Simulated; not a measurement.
TlBr (Pm-3m), the program with PBEsol+D3BJ with spin-orbit coupling, rigid bands: N_v = 1.19e19 cm⁻³ at 300 K and a hole conductivity mass of 0.292 mₑ.

For 1e17 holes per cm³ at 300 K, place the Fermi level, estimate the Seebeck coefficient of a parabolic band with constant τ, and give mobility and conductivity for τ = 20 fs.

The level lies k_BT ln(N_v/p) = 0.124 eV above the valence-band maximum. S ≈ +(k_B/e)[ln(N_v/p) + 5/2] = 627 μV/K, against 622 μV/K from the full bands (mean over directions). μ = eτ/m = 120 cm²/(V·s) and σ = peμ = 1.93 S/cm. τ is assumed, not computed.

Band transport and this doping are assumed; polarons and phonon drag are left out. Geometry: cell and atoms relaxed with PBEsol+D3(BJ).
